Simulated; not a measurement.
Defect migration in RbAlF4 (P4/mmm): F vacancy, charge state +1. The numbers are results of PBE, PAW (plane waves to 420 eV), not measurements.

Settings: 108 host sites, the relaxed PBE lattice, the Γ point alone, smearing 0.01 eV, spin-restricted, no image-charge correction. Static, classical nuclei. The charge state is imposed; whether it is stable for some Fermi level was not computed. Forms of the defect that were not tried may lie lower.

Barriers: single points on a 2×2×2 k-point mesh shifted by half a step at the bands' geometries.

Relaxed starting cell (atoms counted from 1):

```yaml
crystal:
  lattice:
    - [11.15734, 0.00000, 0.00000]
    - [0.00000, 11.15734, 0.00000]
    - [0.00000, 0.00000, 12.81145]
  atoms:
    - { symbol: Rb, position: [0.99774, 0.99798, 0.98725] }
    - { symbol: Rb, position: [0.99215, 0.99208, 0.51035] }
    - { symbol: Rb, position: [0.99775, 0.33491, 0.98732] }
    - { symbol: Rb, position: [0.99231, 0.34046, 0.51055] }
    - { symbol: Rb, position: [0.99951, 0.66642, 0.00315] }
    - { symbol: Rb, position: [0.99845, 0.66633, 0.49882] }
    - { symbol: Rb, position: [0.33481, 0.99797, 0.98724] }
    - { symbol: Rb, position: [0.34048, 0.99222, 0.51055] }
    - { symbol: Rb, position: [0.33481, 0.33487, 0.98745] }
    - { symbol: Rb, position: [0.34069, 0.34067, 0.51075] }
    - { symbol: Rb, position: [0.33329, 0.66644, 0.00274] }
    - { symbol: Rb, position: [0.33429, 0.66642, 0.49823] }
    - { symbol: Rb, position: [0.66628, 0.99955, 0.00296] }
    - { symbol: Rb, position: [0.66633, 0.99861, 0.49835] }
    - { symbol: Rb, position: [0.66633, 0.33332, 0.00284] }
    - { symbol: Rb, position: [0.66642, 0.33426, 0.49834] }
    - { symbol: Rb, position: [0.66641, 0.66643, 0.99947] }
    - { symbol: Rb, position: [0.66637, 0.66642, 0.49920] }
    - { symbol: Al, position: [0.16634, 0.16634, 0.23147] }
    - { symbol: Al, position: [0.16635, 0.16641, 0.74100] }
    - { symbol: Al, position: [0.16642, 0.49919, 0.25151] }
    - { symbol: Al, position: [0.16635, 0.50060, 0.74804] }
    - { symbol: Al, position: [0.16641, 0.83365, 0.25170] }
    - { symbol: Al, position: [0.16634, 0.83222, 0.74814] }
    - { symbol: Al, position: [0.49918, 0.16642, 0.25134] }
    - { symbol: Al, position: [0.50054, 0.16642, 0.74795] }
    - { symbol: Al, position: [0.49935, 0.49936, 0.25002] }
    - { symbol: Al, position: [0.50023, 0.50030, 0.75007] }
    - { symbol: Al, position: [0.49935, 0.83349, 0.25020] }
    - { symbol: Al, position: [0.50021, 0.83256, 0.75023] }
    - { symbol: Al, position: [0.83361, 0.16643, 0.25156] }
    - { symbol: Al, position: [0.83215, 0.16642, 0.74814] }
    - { symbol: Al, position: [0.83350, 0.49935, 0.24987] }
    - { symbol: Al, position: [0.83247, 0.50030, 0.74988] }
    - { symbol: Al, position: [0.83349, 0.83349, 0.24992] }
    - { symbol: Al, position: [0.83246, 0.83255, 0.74996] }
    - { symbol: F, position: [0.16658, 0.16657, 0.87995] }
    - { symbol: F, position: [0.16622, 0.50275, 0.38967] }
    - { symbol: F, position: [0.16610, 0.49522, 0.88713] }
    - { symbol: F, position: [0.16599, 0.82981, 0.38985] }
    - { symbol: F, position: [0.16597, 0.83744, 0.88726] }
    - { symbol: F, position: [0.50218, 0.16669, 0.38955] }
    - { symbol: F, position: [0.49510, 0.16665, 0.88702] }
    - { symbol: F, position: [0.49996, 0.49937, 0.38899] }
    - { symbol: F, position: [0.49918, 0.49872, 0.88917] }
    - { symbol: F, position: [0.50012, 0.83322, 0.38919] }
    - { symbol: F, position: [0.49923, 0.83391, 0.88935] }
    - { symbol: F, position: [0.83035, 0.16649, 0.38977] }
    - { symbol: F, position: [0.83732, 0.16654, 0.88725] }
    - { symbol: F, position: [0.83307, 0.50004, 0.38882] }
    - { symbol: F, position: [0.83379, 0.49937, 0.88896] }
    - { symbol: F, position: [0.83308, 0.83272, 0.38888] }
    - { symbol: F, position: [0.83384, 0.83336, 0.88904] }
    - { symbol: F, position: [0.16610, 0.16611, 0.09841] }
    - { symbol: F, position: [0.16617, 0.16628, 0.59848] }
    - { symbol: F, position: [0.16660, 0.48350, 0.11393] }
    - { symbol: F, position: [0.16663, 0.50511, 0.60898] }
    - { symbol: F, position: [0.16679, 0.84962, 0.11416] }
    - { symbol: F, position: [0.16673, 0.82784, 0.60909] }
    - { symbol: F, position: [0.48433, 0.16615, 0.11365] }
    - { symbol: F, position: [0.50509, 0.16621, 0.60889] }
    - { symbol: F, position: [0.49810, 0.49874, 0.11117] }
    - { symbol: F, position: [0.50109, 0.50172, 0.61084] }
    - { symbol: F, position: [0.49792, 0.83435, 0.11137] }
    - { symbol: F, position: [0.50099, 0.83140, 0.61102] }
    - { symbol: F, position: [0.84879, 0.16635, 0.11393] }
    - { symbol: F, position: [0.82782, 0.16630, 0.60909] }
    - { symbol: F, position: [0.83456, 0.49806, 0.11100] }
    - { symbol: F, position: [0.83136, 0.50103, 0.61063] }
    - { symbol: F, position: [0.83454, 0.83486, 0.11106] }
    - { symbol: F, position: [0.83126, 0.83190, 0.61071] }
    - { symbol: F, position: [0.16640, 0.01006, 0.26643] }
    - { symbol: F, position: [0.16634, 0.00008, 0.74020] }
    - { symbol: F, position: [0.16648, 0.32278, 0.26585] }
    - { symbol: F, position: [0.16634, 0.33274, 0.73989] }
    - { symbol: F, position: [0.16640, 0.66643, 0.24124] }
    - { symbol: F, position: [0.16634, 0.66641, 0.75333] }
    - { symbol: F, position: [0.49782, 0.00106, 0.25136] }
    - { symbol: F, position: [0.49886, 0.99977, 0.74843] }
    - { symbol: F, position: [0.49773, 0.33178, 0.25081] }
    - { symbol: F, position: [0.49886, 0.33309, 0.74793] }
    - { symbol: F, position: [0.49822, 0.66643, 0.24970] }
    - { symbol: F, position: [0.49935, 0.66643, 0.75162] }
    - { symbol: F, position: [0.83505, 0.00108, 0.25149] }
    - { symbol: F, position: [0.83383, 0.99976, 0.74863] }
    - { symbol: F, position: [0.83508, 0.33177, 0.25134] }
    - { symbol: F, position: [0.83385, 0.33308, 0.74839] }
    - { symbol: F, position: [0.83467, 0.66642, 0.24875] }
    - { symbol: F, position: [0.83331, 0.66642, 0.75065] }
    - { symbol: F, position: [0.00971, 0.16644, 0.26539] }
    - { symbol: F, position: [0.00002, 0.16641, 0.74026] }
    - { symbol: F, position: [0.00111, 0.49761, 0.25109] }
    - { symbol: F, position: [0.99970, 0.49895, 0.74802] }
    - { symbol: F, position: [0.00110, 0.83526, 0.25110] }
    - { symbol: F, position: [0.99969, 0.83388, 0.74801] }
    - { symbol: F, position: [0.32315, 0.16638, 0.26478] }
    - { symbol: F, position: [0.33268, 0.16642, 0.73976] }
    - { symbol: F, position: [0.33173, 0.49771, 0.25150] }
    - { symbol: F, position: [0.33300, 0.49890, 0.74858] }
    - { symbol: F, position: [0.33173, 0.83520, 0.25195] }
    - { symbol: F, position: [0.33299, 0.83393, 0.74887] }
    - { symbol: F, position: [0.66642, 0.16645, 0.24183] }
    - { symbol: F, position: [0.66634, 0.16644, 0.75327] }
    - { symbol: F, position: [0.66642, 0.49838, 0.24905] }
    - { symbol: F, position: [0.66635, 0.49946, 0.75108] }
    - { symbol: F, position: [0.66643, 0.83443, 0.24910] }
    - { symbol: F, position: [0.66634, 0.83339, 0.75123] }
```
Cell charge +1.

End state 1 differs by these moves (Å; atoms that move under 0.08 Å are left out):

```csv
atom,element,Δx,Δy,Δz
1,Rb,0.00,0.00,0.33
2,Rb,0.00,0.00,-0.27
3,Rb,0.00,0.00,0.32
4,Rb,0.00,0.00,-0.27
7,Rb,0.00,0.00,0.33
8,Rb,0.00,0.00,-0.27
9,Rb,0.00,0.00,0.32
10,Rb,0.00,0.00,-0.27
19,Al,0.00,0.00,0.35
20,Al,0.00,0.00,0.35
37,F,0.00,-0.01,0.28
39,F,0.00,-0.13,-0.01
41,F,0.00,0.14,-0.02
43,F,-0.12,0.00,-0.01
49,F,0.12,0.00,-0.01
54,F,0.00,0.01,0.28
55,F,0.00,0.00,-2.52
56,F,0.00,0.13,-0.01
58,F,0.00,-0.14,-0.02
60,F,0.12,0.00,-0.01
66,F,-0.12,0.00,-0.01
72,F,0.00,-0.11,-0.09
73,F,0.00,0.11,-0.09
74,F,0.00,0.11,-0.07
75,F,0.00,-0.11,-0.07
90,F,-0.11,0.00,-0.07
91,F,0.11,0.00,-0.07
96,F,0.11,0.00,-0.07
97,F,-0.11,0.00,-0.07
```

**Question.** Give the forward and backward barriers to end state 1 at the level PBE, PAW.

**Answer.** forward 0.78 eV, backward 0.78 eV; at the saddle point atom 55 has neighbours 2 Al at 3.29; 5 F at 3.43, 3 F at 3.44; 4 Rb at 2.71 Å. The saddle point's order was not checked, and it lies on a symmetry element of the cell, where a band can be held.
